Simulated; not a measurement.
A structure of fcc Ag (1 1 1) on 4H silicon carbide (0 0 1) (film strained to the substrate, faces as cut) off equilibrium:

```
CELL_PARAMETERS angstrom
      3.09409     0.00000     0.00779
      1.54704     2.67956    -0.01726
      0.07520     0.65651    29.72078
ATOMIC_POSITIONS crystal
  Si 0.99433 0.91721 0.13985
  Si 0.02640 0.88628 0.31037
  Si 0.34196 0.23668 0.22523
  Si 0.64676 0.59771 0.05479
  C  0.00637 0.90695 0.20404
  C  0.97958 0.93464 0.03589
  C  0.35795 0.22334 0.28915
  C  0.65955 0.58720 0.11974
  Si 0.03379 0.84824 0.48064
  Si 0.00459 0.81738 0.65110
  Si 0.35670 0.16313 0.56529
  Si 0.70469 0.53396 0.39557
  C  0.02448 0.83332 0.54459
  C  0.03720 0.87112 0.37413
  C  0.34082 0.15368 0.62997
  C  0.70073 0.51854 0.45939
  Ag 0.92998 0.80800 0.73284
  Ag 0.22232 0.14721 0.80992
  Ag 0.53294 0.50642 0.88765
  Ag 0.91127 0.88416 0.96430
```

Calculation: PBE (plane waves to 420 eV, PAW). Spin–orbit coupling is left out; the runs are not spin-polarised. Its k-point mesh 12×12×1, Fermi–Dirac width 0.05 eV.

Task: What forces act on the atoms (eV/Å, in the order given), and what is the pressure?

Result: 
```
atom      Fx      Fy      Fz
----  ------  ------  ------
Si1    0.037   0.004   0.158
Si2   -0.017  -0.024  -0.292
Si3    0.023  -0.014  -0.199
Si4    0.048  -0.009  -0.321
C5    -0.005  -0.010   0.093
C6     0.048   0.016   0.639
C7    -0.050   0.006   0.314
C8    -0.012  -0.007  -0.108
Si9   -0.057  -0.017  -0.255
Si10   0.234  -0.032  -0.258
Si11  -0.017   0.025   0.279
Si12  -0.078  -0.022  -0.313
C13    0.022   0.021  -0.116
C14   -0.060   0.020   0.270
C15   -0.046   0.027  -0.188
C16   -0.011   0.023   0.315
Ag17  -0.104   0.028   0.293
Ag18   0.051   0.047   0.218
Ag19   0.103   0.010  -0.212
Ag20  -0.108  -0.093  -0.318
```

Pressure: -0.08 GPa.
